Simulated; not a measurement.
A structure of (Hf,Zr)O2 alloy cell Hf5Zr3O16 (polar orthorhombic (Pca2_1) start) off equilibrium:

```
CELL_PARAMETERS angstrom
      5.29763     0.00000     0.00048
      0.00000    10.15125     0.00000
      0.00092     0.00000    10.21291
ATOMIC_POSITIONS crystal
  Hf 0.53213 0.36507 0.12936
  Hf 0.53348 0.36545 0.63046
  Zr 0.52984 0.86846 0.12891
  Zr 0.52949 0.86876 0.63122
  Hf 0.96645 0.36454 0.37969
  Hf 0.96710 0.36579 0.87977
  Zr 0.96939 0.86888 0.37997
  Hf 0.96894 0.86753 0.88039
  Hf 0.46645 0.13546 0.37969
  Hf 0.46710 0.13421 0.87977
  Zr 0.46939 0.63112 0.37997
  Hf 0.46894 0.63247 0.88039
  Hf 0.03213 0.13493 0.12936
  Hf 0.03348 0.13455 0.63046
  Zr 0.02984 0.63154 0.12891
  Zr 0.02948 0.63124 0.63122
  O  0.86439 0.46365 0.05583
  O  0.86343 0.46420 0.55524
  O  0.87003 0.96726 0.05768
  O  0.86674 0.96901 0.55993
  O  0.63561 0.46395 0.30500
  O  0.63740 0.46760 0.80515
  O  0.63212 0.96901 0.30909
  O  0.63689 0.96851 0.81133
  O  0.13561 0.03605 0.30500
  O  0.13740 0.03240 0.80515
  O  0.13212 0.53099 0.30909
  O  0.13689 0.53149 0.81133
  O  0.36439 0.03635 0.05583
  O  0.36343 0.03580 0.55524
  O  0.37003 0.53274 0.05768
  O  0.36673 0.53099 0.55993
  O  0.26878 0.26858 0.25311
  O  0.27063 0.26750 0.75354
  O  0.26966 0.76766 0.25553
  O  0.27076 0.76669 0.75779
  O  0.22953 0.26832 0.00324
  O  0.22917 0.26816 0.50330
  O  0.22949 0.76774 0.00383
  O  0.22854 0.76742 0.50665
  O  0.72953 0.23168 0.00324
  O  0.72917 0.23184 0.50330
  O  0.72949 0.73226 0.00383
  O  0.72854 0.73258 0.50665
  O  0.76878 0.23142 0.25311
  O  0.77063 0.23250 0.75354
  O  0.76965 0.73234 0.25553
  O  0.77076 0.73331 0.75779
```

These are PBE (plane waves to 420 eV, PAW) values and carry that method's errors. No spin–orbit coupling. Its k-point mesh 4×2×2, Fermi–Dirac width 0.01 eV.

### Question
What forces act on the atoms (eV/Å, in the order given), and what is the pressure?

### Answer
```tsv
atom	Fx	Fy	Fz
Hf1	-0.049	0.130	-0.126
Hf2	-0.040	0.087	-0.155
Zr3	0.071	-0.035	0.112
Zr4	0.047	-0.066	-0.063
Hf5	0.030	0.114	-0.153
Hf6	-0.014	0.080	-0.122
Zr7	-0.081	-0.069	0.023
Hf8	-0.034	-0.035	-0.037
Hf9	0.030	-0.114	-0.153
Hf10	-0.014	-0.080	-0.122
Zr11	-0.081	0.069	0.023
Hf12	-0.034	0.035	-0.037
Hf13	-0.049	-0.130	-0.126
Hf14	-0.040	-0.087	-0.155
Zr15	0.071	0.035	0.112
Zr16	0.047	0.066	-0.063
O17	0.149	0.251	0.140
O18	0.146	0.269	0.163
O19	-0.182	-0.067	0.110
O20	-0.164	-0.226	-0.095
O21	-0.132	0.254	0.154
O22	0.058	-0.066	0.050
O23	0.159	-0.227	-0.105
O24	-0.039	-0.127	-0.176
O25	-0.132	-0.254	0.154
O26	0.058	0.066	0.050
O27	0.159	0.227	-0.105
O28	-0.039	0.127	-0.176
O29	0.149	-0.251	0.140
O30	0.146	-0.269	0.163
O31	-0.182	0.067	0.110
O32	-0.164	0.226	-0.095
O33	0.019	0.074	0.041
O34	0.008	0.085	0.083
O35	0.087	-0.019	-0.025
O36	0.073	0.096	-0.241
O37	-0.013	0.098	0.044
O38	-0.001	0.083	0.092
O39	-0.016	-0.014	0.275
O40	-0.082	-0.018	0.011
O41	-0.013	-0.098	0.044
O42	-0.001	-0.083	0.092
O43	-0.016	0.014	0.275
O44	-0.082	0.018	0.011
O45	0.019	-0.074	0.041
O46	0.008	-0.085	0.083
O47	0.087	0.019	-0.025
O48	0.073	-0.096	-0.241
```

Pressure: 0.78 GPa.
